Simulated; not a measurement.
```
CELL_PARAMETERS angstrom
      0.00000     1.99729     2.02940
      1.99729     0.00000     2.02940
      1.99729     1.99729     0.00000
ATOMIC_POSITIONS crystal
  Li 0.00000 0.00000 0.00000
  F  0.50000 0.50000 0.50000
```

These are PBE, rigid bands (plane waves, PAW, scalar-relativistic) values and carry that method's errors. Condition of this run: uniaxial stress along [001] of -1.2 GPa (compression positive) (the target of the relaxation). How the cell was made: cell and atoms relaxed with PBEsol, then loaded as said.

### Question
What conductivity effective mass do dilute electrons have at 300 K?

### Answer
0.90 mₑ.

### Question
What conductivity effective mass do dilute holes have at 300 K?

### Answer
3.6 mₑ.

### Question
And the band gap?

### Answer
9.15 eV at this level; semilocal functionals usually fall short of the measured gap.

Rigid bands, one relaxation time for all states, no polarons. Spin-orbit coupling is left out. Geometry: cell and atoms relaxed with PBEsol.
